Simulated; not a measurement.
H interstitial in hcp Ti. Method: PBE, PAW (plane waves to 420 eV).

The input as run:

Input:
```yaml
crystal:
  lattice:
    - [8.81591145, 0.0, 0.0]
    - [0.0, 10.1797377, 0.0]
    - [0.0, 0.0, 9.30305716]
  atoms:
    - { symbol: Ti, position: [-0.006299861, 0.1699022046, 0.1285492642] }
    - { symbol: Ti, position: [-0.0005300428, 0.33477006, 0.3750689541] }
    - { symbol: Ti, position: [0.1666666667, 0.0835073901, 0.3796654584] }
    - { symbol: Ti, position: [0.1666666667, 0.4168245552, 0.1250144894] }
    - { symbol: Ti, position: [-0.0014128628, 0.1674739631, 0.6254512336] }
    - { symbol: Ti, position: [-0.0013492343, 0.3340138403, 0.8739594776] }
    - { symbol: Ti, position: [0.1666666667, 0.0832140512, 0.8688579837] }
    - { symbol: Ti, position: [0.1666666667, 0.4159160748, 0.6249344598] }
    - { symbol: Ti, position: [-0.0007466211, 0.6649726834, 0.1247684131] }
    - { symbol: Ti, position: [-0.0011019633, 0.8323898103, 0.3751098027] }
    - { symbol: Ti, position: [0.1666666667, 0.5838624906, 0.3742137823] }
    - { symbol: Ti, position: [0.1666666667, 0.9096059756, 0.1284197919] }
    - { symbol: Ti, position: [-0.0005420749, 0.6657933336, 0.6246205324] }
    - { symbol: Ti, position: [0.0001525518, 0.8319570298, 0.8738611217] }
    - { symbol: Ti, position: [0.1666666667, 0.5829662008, 0.8742701795] }
    - { symbol: Ti, position: [0.1666666667, 0.9149377762, 0.6252028081] }
    - { symbol: Ti, position: [0.3396331943, 0.1699022046, 0.1285492642] }
    - { symbol: Ti, position: [0.3338633762, 0.33477006, 0.3750689541] }
    - { symbol: Ti, position: [0.5007926298, 0.0830925734, 0.3751176752] }
    - { symbol: Ti, position: [0.5011814289, 0.4179236077, 0.1246171685] }
    - { symbol: Ti, position: [0.3347461962, 0.1674739631, 0.6254512336] }
    - { symbol: Ti, position: [0.3346825676, 0.3340138403, 0.8739594776] }
    - { symbol: Ti, position: [0.5006933787, 0.0843272592, 0.8738247555] }
    - { symbol: Ti, position: [0.5007165346, 0.4171193833, 0.624320502] }
    - { symbol: Ti, position: [0.3340799544, 0.6649726834, 0.1247684131] }
    - { symbol: Ti, position: [0.3344352966, 0.8323898103, 0.3751098027] }
    - { symbol: Ti, position: [0.5008278916, 0.583331003, 0.3749075543] }
    - { symbol: Ti, position: [0.5006718289, 0.916309207, 0.1250417336] }
    - { symbol: Ti, position: [0.3338754082, 0.6657933336, 0.6246205324] }
    - { symbol: Ti, position: [0.3331807815, 0.8319570298, 0.8738611217] }
    - { symbol: Ti, position: [0.5005323991, 0.5832734358, 0.8743025019] }
    - { symbol: Ti, position: [0.4990927155, 0.917254412, 0.6253512636] }
    - { symbol: Ti, position: [0.6666666667, 0.166471794, 0.1244986991] }
    - { symbol: Ti, position: [0.6666666667, 0.3323962413, 0.3729684711] }
    - { symbol: Ti, position: [0.8325407035, 0.0830925734, 0.3751176752] }
    - { symbol: Ti, position: [0.8321519044, 0.4179236077, 0.1246171685] }
    - { symbol: Ti, position: [0.6666666667, 0.1663949751, 0.6244118836] }
    - { symbol: Ti, position: [0.6666666667, 0.3333656207, 0.8737033508] }
    - { symbol: Ti, position: [0.8326399546, 0.0843272592, 0.8738247555] }
    - { symbol: Ti, position: [0.8326167987, 0.4171193833, 0.624320502] }
    - { symbol: Ti, position: [0.6666666667, 0.6681118549, 0.1249708555] }
    - { symbol: Ti, position: [0.6666666667, 0.8338775809, 0.3757415552] }
    - { symbol: Ti, position: [0.8325054418, 0.583331003, 0.3749075543] }
    - { symbol: Ti, position: [0.8326615044, 0.916309207, 0.1250417336] }
    - { symbol: Ti, position: [0.6666666667, 0.6672172292, 0.62517826] }
    - { symbol: Ti, position: [0.6666666667, 0.8339551497, 0.8745890082] }
    - { symbol: Ti, position: [0.8328009342, 0.5832734358, 0.8743025019] }
    - { symbol: Ti, position: [0.8342406179, 0.917254412, 0.6253512636] }
    - { symbol: H, position: [0.1666666667, 0.0829004265, 0.072115056] }
  host:
    repeats: [3, 2, 2]
    atoms:
      - { symbol: Ti, position: [0.0, 0.3333333, 0.25] }
      - { symbol: Ti, position: [0.0, 0.6666667, 0.75] }
      - { symbol: Ti, position: [0.5, 0.1666667, 0.75] }
      - { symbol: Ti, position: [0.5, 0.8333333, 0.25] }
basis:
  ecutwfc: 420
  ecutrho_ratio: 4
  xc_grid: 2
kpoints:
  mp_grid: { grid: [4, 4, 4], shift: [0.5, 0.5, 0.5] }
hamiltonian:
  xc: pbe
  dispersion: none
  pseudopotentials: { kind: paw }
scf:
  n_extra_bands: 67
  occupations: { method: fermi_dirac, width: 0.05 }
checkpoint:
  read: qp0m0.run
  write: qp0m0.mesh.run
  write_every: 1000
  write_wavefunctions: false
output:
  forces: true
  eigenvalues: true
  eigenstates:
    kpoints:
      - [0.0, 0.0, 0.0]
    e_range: [-1.0, 1.0]
    localisation: true
```

Output (later SCF tables left out, long numbers rounded):

```
WARN dft: RAYON_NUM_THREADS=8 ignored (pool sized by the plan → 8); use --threads N
Pseudopotentials: kind: paw
Pseudopotential: Ti, paw, valence charge 12
Pseudopotential: H, paw, valence charge 1
Functional definition: PBE
Crystal: 49 atoms, lattice volume = 834.890 Å³
Basis set: ecut = 420 eV, 16353 PW (Γ), exchange–correlation on 120×144×128 points (8 copies of the dense FFT grid, shifted against one another)
Bands: 356, of which v1, the nominal top of the filled ones, is band 289 counted from 1 (288 counted from 0)
Symmetry: 2 space group operations
Space group: Pm (ITA 6), of the structure as read, at distance tolerance 9.4e-5 Å
k-points: 16 of 64 (time reversal used)
Initial density: read from a saved state, or passed on in memory by an earlier SCF of this step, an earlier step, the calling program or the single point that …
Stability of the state it starts from, as read at its close in the unpolarized treatment …
Initial wavefunctions: pseudopotential atomic-orbital guess
Eigensolver: davidson
Functional: x = pbe(κ = 0.804, μ = 0.219515), c = pbe(β = 0.066725)
iter 1 solved again at ethr=6.35e-7 eV; its pass at ethr=3.10e-3 eV (dr2=3.66e-3 eV) is discarded
SCF iter   1: F=—  HF=-120000.459561 eV  |F-HF|=—  |Δ(HF+E_count)|=         —  Δρ=1.07e-6  dr2=1.43e-8  ethr=6.35e-7  ⟨swp⟩=3.6  Hψ=35365  notcnv=0
all-band conjugate gradients solve this SCF's bands
preconditioner: auto → Kerker (q_TF=auto, 2.565 Å⁻¹)
SCF iter   2: F=—  HF=-120000.459970 eV  |F-HF|=—  |Δ(HF+E_count)|=   4.08e-4  Δρ=5.53e-7  dr2=3.42e-9  ethr=2.47e-12  ⟨swp⟩=5.8  Hψ=24531  notcnv=0
SCF iter   3: F=-120000.459970 eV  HF=-120000.459970 eV  |F-HF|=4.95e-10  |Δ(HF+E_count)|=  2.62e-10  Δρ=3.10e-7  dr2=1.05e-9  ethr=1.00e-12  ⟨swp⟩=1.0  Hψ=11456  notcnv=0
SCF 1 converged in 3 iterations: F = -120000.459970 eV  dr2 = 1.05e-9
NSCF: frozen V_eff on 1 k-points
SCF converged after 3 iterations
Free energy (F): -120000.459970 eV
Harris-Foulkes:  -120000.459970 eV  (|F-HF|=4.95e-10)
Internal energy: -120000.035754 eV  (E = F + TS)
E sigma→0 (E₀):  -120000.247862 eV
Entropy (-TS):   -0.424215 eV (-8.657 meV/atom)
Fermi energy:    13.384664 eV
--- Per-component energies (eV) ---
  E_band       = -7556.703643
  E_kinetic    = 13090.866357
  E_local      = -39034.380585  (includes V_loc(G=0)·N_el)
  E_nonlocal   = 386.860275
  E_hartree    = 16034.114020
  E_xc         = -4689.249747
  E_vxc        = -5867.081210  (∫ρ·V_xc dr)
  E_paw        = -50283.466591  (= ΣΔE_a)
  E_vpaw       = -8201.199304  (= ΣTr[D̂ρ^β])
  E_aug_tail   = 0.004261  (compensation charges beyond the density's cutoff)
  E_ewald      = -55504.783744
  E_smearing   = -0.424215  (= −TS)
  E_closure    = 0.000000  (closes the sum)
  Σ components = -120000.459970   (vs F -120000.459970, Δ=0.00e0)
  [band-id]    e_kinetic+e_local+e_nonlocal+2·e_hartree+e_vxc+e_vpaw+e_augmentation_tail = -7556.702166   (vs E_band -7556.703643, Δ=1.48e-3)
--- Forces (eV/Å), atoms counted from 1 ---
  atom   1  Ti    -0.00235157     0.00021617    -0.00540773
  atom   2  Ti    -0.00076527    -0.00144753     0.00405511
  atom   3  Ti    -0.00000000    -0.00103148     0.00056436
  atom   4  Ti     0.00000000    -0.00563313    -0.00262028
  atom   5  Ti     0.01082530    -0.00568697    -0.00486759
  atom   6  Ti    -0.00082785    -0.00048971     0.00188238
  atom   7  Ti    -0.00000000     0.00065193     0.00309676
  atom   8  Ti     0.00000000     0.00881171    -0.00305225
  atom   9  Ti    -0.00627328     0.00388168    -0.00026764
  atom  10  Ti     0.00223072     0.00112776     0.00494590
  atom  11  Ti     0.00000000    -0.00045602    -0.00137013
  atom  12  Ti     0.00000000    -0.00221966    -0.00615481
  atom  13  Ti     0.00864217    -0.00383440     0.00021979
  atom  14  Ti     0.00099232     0.00045384     0.00234472
  atom  15  Ti     0.00000000    -0.00027630     0.00364308
  atom  16  Ti     0.00000000     0.01175176    -0.00497257
  atom  17  Ti     0.00235157     0.00021617    -0.00540773
  atom  18  Ti     0.00076527    -0.00144753     0.00405511
  atom  19  Ti    -0.00130529    -0.00006759     0.00426564
  atom  20  Ti    -0.00668095     0.00346101    -0.00068248
  atom  21  Ti    -0.01082530    -0.00568697    -0.00486759
  atom  22  Ti     0.00082785    -0.00048971     0.00188238
  atom  23  Ti     0.00085911    -0.00049953     0.00320213
  atom  24  Ti     0.00645081    -0.00518261    -0.00101190
  atom  25  Ti     0.00627328     0.00388168    -0.00026764
  atom  26  Ti    -0.00223072     0.00112776     0.00494590
  atom  27  Ti    -0.00127499    -0.00008687     0.00042530
  atom  28  Ti    -0.00383501     0.00402771    -0.00221282
  atom  29  Ti    -0.00864217    -0.00383440     0.00021979
  atom  30  Ti    -0.00099232     0.00045384     0.00234472
  atom  31  Ti    -0.00006108     0.00035060    -0.00062322
  atom  32  Ti     0.00882203    -0.00517844    -0.00222688
  atom  33  Ti    -0.00000000    -0.00508531    -0.00038865
  atom  34  Ti     0.00000000     0.00216265    -0.00048611
  atom  35  Ti     0.00130529    -0.00006759     0.00426564
  atom  36  Ti     0.00668095     0.00346101    -0.00068248
  atom  37  Ti     0.00000000     0.01073431    -0.00158735
  atom  38  Ti     0.00000000    -0.00004965     0.00381732
  atom  39  Ti    -0.00085911    -0.00049953     0.00320213
  atom  40  Ti    -0.00645081    -0.00518261    -0.00101190
  atom  41  Ti    -0.00000000    -0.00774054     0.00015912
  atom  42  Ti    -0.00000000    -0.00069084    -0.00313660
  atom  43  Ti     0.00127499    -0.00008687     0.00042530
  atom  44  Ti     0.00383501     0.00402771    -0.00221282
  atom  45  Ti     0.00000000     0.00906830     0.00102579
  atom  46  Ti     0.00000000    -0.00152805     0.00140421
  atom  47  Ti     0.00006108     0.00035060    -0.00062322
  atom  48  Ti    -0.00882203    -0.00517844    -0.00222688
  atom  49  H     -0.00000000    -0.00055930     0.00196794
  max |Σ_I F_I| component: 8.74e-6 eV/Å
--- Band table (eV; the first three rows and the last of 16) ---
  k-point 0: bands = [bands 278 to 299 of 356] ["12.8396", "12.8509", "12.8622", "12.9174", "12.9913", "13.0410", "13.0737", "13.1065", "13.1402", "13.1847", "13.2145", "13.3022", "13.4488", "13.5119", "13.5312", "13.5376", "13.5538", "13.5574", "13.6017", "13.6383", "13.6578", "13.6656"]
  k-point 1: bands = [bands 278 to 299 of 356] ["12.8836", "12.8981", "12.9118", "13.0030", "13.0274", "13.1155", "13.2056", "13.2501", "13.2864", "13.2977", "13.3509", "13.3755", "13.4649", "13.4732", "13.5168", "13.5271", "13.5559", "13.5819", "13.6039", "13.6325", "13.6475", "13.6623"]
  k-point 2: bands = [bands 278 to 299 of 356] ["12.8783", "12.9026", "12.9108", "13.0041", "13.0276", "13.1188", "13.2096", "13.2453", "13.2870", "13.2996", "13.3517", "13.3729", "13.4666", "13.4738", "13.5128", "13.5268", "13.5558", "13.5806", "13.5975", "13.6400", "13.6463", "13.6713"]
  k-point 15: bands = [bands 278 to 299 of 356] ["12.9403", "12.9651", "12.9957", "13.0334", "13.1256", "13.1509", "13.1727", "13.1937", "13.2097", "13.2359", "13.2767", "13.3215", "13.3788", "13.4000", "13.4302", "13.4911", "13.5463", "13.5577", "13.5732", "13.5953", "13.6056", "13.6315"]
```
